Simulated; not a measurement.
# Response to strain in ZrV2

Consider ZrV₂ (space group P6_3/mmc, No. 194; a = 5.159 Å, c = 8.283 Å; a cell from a computed database, its experimental status unchecked). Axes: x lies along a and z along c of the hexagonal cell.

Strains are applied to the cell and any free atomic positions relax; under biaxial strain the out-of-plane vector relaxes too; under stress the whole cell relaxes.

The values are results of Kohn–Sham DFT with the PBEsol functional, run with PAW and 420 eV plane waves, without spin-orbit coupling, not measurements.

Notes on the quantities. pressure: mean of the normal stresses, compression positive.

```json
[
 {"case": "base", "pressure": "0.0 GPa", "volume per atom": "15.91 Å³"},
 {"case": "biaxial strain +2.31 %, plane normal [001], relaxed out of plane", "pressure": "-1.5 GPa", "volume per atom": "16.09 Å³"},
 {"case": "biaxial strain +4.32 %, plane normal [001], relaxed out of plane", "pressure": "-2.6 GPa", "volume per atom": "16.25 Å³"},
 {"case": "uniaxial strain ε_zz = +0.59 %", "pressure": "-0.9 GPa", "volume per atom": "16.00 Å³"},
 {"case": "uniaxial stress, 8 GPa compression along x", "pressure": "–", "volume per atom": "___"}
]
```

Problem. Complete the table.

Solution. 
- uniaxial stress, 8 GPa compression along x, volume per atom: 15.82 Å³

Without a gap, meshes like the base's 9×9×5 leave anisotropic stresses uncertain by several tenths of a GPa, and small strain energies with them. Stability under load was not tested beyond the relaxation. Starting moments died away, wholly or in part, for the base; another magnetic solution may exist. The final runs are not spin-polarised. ZrV2 has a high density of states at the Fermi level and may be magnetic at this level.
